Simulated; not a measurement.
Start of a relaxation of (Al,Ti)N alloy cell AlTi3N4 (rock salt start), prepared with a machine-learned potential:

```yaml
crystal:
  lattice:
    - [8.42943, 0.00021, -0.00114]
    - [0.00021, 8.42647, 0.00112]
    - [-0.00114, 0.00112, 8.42864]
  atoms:
    - { symbol: Ti, position: [0.50021, 0.99904, 0.99539] }
    - { symbol: Ti, position: [0.75204, 0.25001, 0.99375] }
    - { symbol: Al, position: [0.74700, 0.00631, 0.25201] }
    - { symbol: Ti, position: [0.00027, 0.00001, 0.99973] }
    - { symbol: Al, position: [0.25335, 0.25208, 0.00205] }
    - { symbol: Ti, position: [0.50414, 0.50348, 0.99684] }
    - { symbol: Ti, position: [0.75056, 0.75011, 0.00035] }
    - { symbol: Ti, position: [0.24594, 0.99540, 0.25019] }
    - { symbol: Al, position: [0.50003, 0.24951, 0.25039] }
    - { symbol: Al, position: [0.74685, 0.49370, 0.25210] }
    - { symbol: Al, position: [0.50257, 0.00408, 0.49659] }
    - { symbol: Al, position: [0.74599, 0.24916, 0.49655] }
    - { symbol: Ti, position: [0.75125, 0.99860, 0.75262] }
    - { symbol: Ti, position: [0.99733, 0.50084, 0.00005] }
    - { symbol: Ti, position: [0.25000, 0.75401, 0.00057] }
    - { symbol: Ti, position: [0.00224, 0.24852, 0.24989] }
    - { symbol: Al, position: [0.25378, 0.49636, 0.24764] }
    - { symbol: Ti, position: [0.49918, 0.75038, 0.24899] }
    - { symbol: Ti, position: [0.00321, 0.99878, 0.50084] }
    - { symbol: Ti, position: [0.24596, 0.24917, 0.50341] }
    - { symbol: Ti, position: [0.49873, 0.50535, 0.50364] }
    - { symbol: Ti, position: [0.75073, 0.74809, 0.50138] }
    - { symbol: Ti, position: [0.24969, 0.99884, 0.74944] }
    - { symbol: Ti, position: [0.50170, 0.25066, 0.75110] }
    - { symbol: Ti, position: [0.75070, 0.50093, 0.75158] }
    - { symbol: Ti, position: [0.99973, 0.74936, 0.25035] }
    - { symbol: Ti, position: [0.00057, 0.50030, 0.50067] }
    - { symbol: Ti, position: [0.24941, 0.75025, 0.49992] }
    - { symbol: Ti, position: [0.99883, 0.24859, 0.74953] }
    - { symbol: Al, position: [0.24846, 0.49851, 0.75582] }
    - { symbol: Ti, position: [0.50070, 0.75069, 0.74954] }
    - { symbol: Ti, position: [0.99942, 0.74988, 0.75008] }
    - { symbol: N, position: [0.74349, 0.25134, 0.25465] }
    - { symbol: N, position: [0.99932, 0.49824, 0.25034] }
    - { symbol: N, position: [0.99163, 0.24910, 0.49889] }
    - { symbol: N, position: [0.25725, 0.25616, 0.24521] }
    - { symbol: N, position: [0.50044, 0.49327, 0.25056] }
    - { symbol: N, position: [0.74875, 0.74653, 0.25116] }
    - { symbol: N, position: [0.99025, 0.99984, 0.25056] }
    - { symbol: N, position: [0.50440, 0.24519, 0.49343] }
    - { symbol: N, position: [0.74870, 0.49231, 0.49239] }
    - { symbol: N, position: [0.99965, 0.75008, 0.49988] }
    - { symbol: N, position: [0.74954, 0.25052, 0.74000] }
    - { symbol: N, position: [0.00782, 0.49926, 0.75028] }
    - { symbol: N, position: [0.00796, 0.25036, 0.00043] }
    - { symbol: N, position: [0.25013, 0.73975, 0.24973] }
    - { symbol: N, position: [0.50586, 0.00690, 0.25458] }
    - { symbol: N, position: [0.25048, 0.49874, 0.49656] }
    - { symbol: N, position: [0.50067, 0.75958, 0.49877] }
    - { symbol: N, position: [0.74441, 0.00624, 0.49224] }
    - { symbol: N, position: [0.25052, 0.25753, 0.75750] }
    - { symbol: N, position: [0.49204, 0.49998, 0.74987] }
    - { symbol: N, position: [0.74991, 0.74945, 0.75021] }
    - { symbol: N, position: [0.00010, 0.99969, 0.74961] }
    - { symbol: N, position: [0.49518, 0.25030, 0.00696] }
    - { symbol: N, position: [0.75021, 0.49884, 0.00870] }
    - { symbol: N, position: [0.00048, 0.75046, 0.00037] }
    - { symbol: N, position: [0.25819, 0.00065, 0.49896] }
    - { symbol: N, position: [0.25006, 0.74134, 0.75070] }
    - { symbol: N, position: [0.50058, 0.00122, 0.74084] }
    - { symbol: N, position: [0.25104, 0.49398, 0.00340] }
    - { symbol: N, position: [0.49999, 0.75172, 0.99978] }
    - { symbol: N, position: [0.74970, 0.00126, 0.00974] }
    - { symbol: N, position: [0.25068, 0.00916, 0.00069] }
```

Computed with PBE (plane waves to 420 eV, PAW). Scalar-relativistic, without spin–orbit coupling; the runs are not spin-polarised. Its k-point mesh 3×3×3, Fermi–Dirac width 0.05 eV.

Held fixed: nothing of the cell; free forces relaxed under 0.03 eV/Å.

Question: What does it relax into, and how much energy is released?

Answer: The energy falls by 0.175 eV, and the end has space group P1.

```yaml
crystal:
  lattice:
    - [8.43357, 0.00143, -0.00449]
    - [0.00143, 8.42010, 0.00290]
    - [-0.00449, 0.00290, 8.42564]
  atoms:
    - { symbol: Ti, position: [0.49820, 0.99781, 0.99764] }
    - { symbol: Ti, position: [0.75113, 0.25078, 0.99518] }
    - { symbol: Al, position: [0.74609, 0.00195, 0.25251] }
    - { symbol: Ti, position: [0.00158, 0.00132, 0.99981] }
    - { symbol: Al, position: [0.25368, 0.25464, 0.00124] }
    - { symbol: Ti, position: [0.50782, 0.50309, 0.99350] }
    - { symbol: Ti, position: [0.74938, 0.74960, 0.99704] }
    - { symbol: Ti, position: [0.24661, 0.99592, 0.25110] }
    - { symbol: Al, position: [0.50067, 0.25044, 0.25031] }
    - { symbol: Al, position: [0.74669, 0.49766, 0.25322] }
    - { symbol: Al, position: [0.50432, 0.00338, 0.49649] }
    - { symbol: Al, position: [0.74616, 0.24777, 0.49444] }
    - { symbol: Ti, position: [0.75187, 0.99846, 0.75356] }
    - { symbol: Ti, position: [0.99195, 0.49913, 0.99840] }
    - { symbol: Ti, position: [0.25086, 0.75360, 0.00416] }
    - { symbol: Ti, position: [0.00371, 0.24666, 0.25006] }
    - { symbol: Al, position: [0.25393, 0.49507, 0.24602] }
    - { symbol: Ti, position: [0.49442, 0.75122, 0.24891] }
    - { symbol: Ti, position: [0.00354, 0.00086, 0.50038] }
    - { symbol: Ti, position: [0.24751, 0.24760, 0.50141] }
    - { symbol: Ti, position: [0.49938, 0.50164, 0.50665] }
    - { symbol: Ti, position: [0.75180, 0.74756, 0.50388] }
    - { symbol: Ti, position: [0.24861, 0.00011, 0.74850] }
    - { symbol: Ti, position: [0.50180, 0.24924, 0.75073] }
    - { symbol: Ti, position: [0.74931, 0.50058, 0.75064] }
    - { symbol: Ti, position: [0.00531, 0.75259, 0.25111] }
    - { symbol: Ti, position: [0.00065, 0.49927, 0.50135] }
    - { symbol: Ti, position: [0.24832, 0.75224, 0.49700] }
    - { symbol: Ti, position: [0.99788, 0.24769, 0.74952] }
    - { symbol: Al, position: [0.24841, 0.49948, 0.75550] }
    - { symbol: Ti, position: [0.50110, 0.75173, 0.75081] }
    - { symbol: Ti, position: [0.99806, 0.75239, 0.74869] }
    - { symbol: N, position: [0.74397, 0.25286, 0.25374] }
    - { symbol: N, position: [0.00069, 0.49922, 0.25045] }
    - { symbol: N, position: [0.99161, 0.24793, 0.49890] }
    - { symbol: N, position: [0.25745, 0.25793, 0.24369] }
    - { symbol: N, position: [0.49939, 0.49427, 0.25124] }
    - { symbol: N, position: [0.74885, 0.74601, 0.25114] }
    - { symbol: N, position: [0.98819, 0.99996, 0.25112] }
    - { symbol: N, position: [0.50505, 0.24387, 0.49370] }
    - { symbol: N, position: [0.74871, 0.49165, 0.49115] }
    - { symbol: N, position: [0.99878, 0.75147, 0.50104] }
    - { symbol: N, position: [0.74905, 0.25159, 0.74005] }
    - { symbol: N, position: [0.00895, 0.50068, 0.74981] }
    - { symbol: N, position: [0.00767, 0.24950, 0.00027] }
    - { symbol: N, position: [0.25068, 0.73602, 0.24893] }
    - { symbol: N, position: [0.50666, 0.00611, 0.25572] }
    - { symbol: N, position: [0.25083, 0.49763, 0.49854] }
    - { symbol: N, position: [0.50162, 0.75926, 0.49940] }
    - { symbol: N, position: [0.74417, 0.00648, 0.49153] }
    - { symbol: N, position: [0.25069, 0.26017, 0.75789] }
    - { symbol: N, position: [0.48978, 0.50011, 0.74888] }
    - { symbol: N, position: [0.75056, 0.74810, 0.74976] }
    - { symbol: N, position: [0.00036, 0.99894, 0.74932] }
    - { symbol: N, position: [0.49523, 0.24917, 0.00595] }
    - { symbol: N, position: [0.75029, 0.49836, 0.01190] }
    - { symbol: N, position: [0.00056, 0.75119, 0.99948] }
    - { symbol: N, position: [0.25991, 0.00161, 0.49940] }
    - { symbol: N, position: [0.24951, 0.73927, 0.75190] }
    - { symbol: N, position: [0.50031, 0.00079, 0.74079] }
    - { symbol: N, position: [0.25042, 0.49383, 0.00188] }
    - { symbol: N, position: [0.49912, 0.75235, 0.00043] }
    - { symbol: N, position: [0.74903, 0.00219, 0.01146] }
    - { symbol: N, position: [0.25113, 0.01002, 0.00075] }
```
